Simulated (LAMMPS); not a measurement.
Symmetric tilt boundaries about [001] in Au (fcc) at 0 K, each the lowest of many starting structures.

Level of theory: classical force field (static), pair style eam, the elements' _u3.eam files (universal-3 set of Foiles, Baskes and Daw), run in LAMMPS.

| rotation (°) | energy | Σ | excess volume | plane |
|---|---|---|---|---|
| 64.9 | 0.566 J/m² | 85 | 0.19 Å | (11 7 0) |
| 70 | 0.514 J/m² | 149 | 0.16 Å | (10 7 0) |
| 71.1 | 0.498 J/m² | 37 | 0.15 Å | (750) |
| 73.7 | 0.461 J/m² | 25 | 0.14 Å | (430) |
| 77.3 | 0.405 J/m² | 41 | 0.12 Å | (540) |
| 78.6 | 0.382 J/m² | 101 | 0.10 Å | (11 9 0) |
| 79.6 | 0.360 J/m² | 61 | 0.10 Å | (650) |
| 81.2 | 0.324 J/m² | 85 | 0.08 Å | (760) |
